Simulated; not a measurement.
## TaN (P-62m, No. 189)

Calculation: PBE-D3(BJ) (PAW).

Settings: plane-wave cutoff 500 eV, scalar-relativistic PAW data made under PBE.

Cell: relaxed at this level.

For TaN (P-62m, No. 189), the equilibrium volume per atom is 11.29 Å³/atom and the equilibrium lattice constant a is 5.190 Å. The c axis length is 2.903 Å.

Spin–orbit coupling is not included.

Static lattice: no zero-point or thermal effects.

The result took roughly 2.4 core-minutes.

The program is an electronic-structure code.
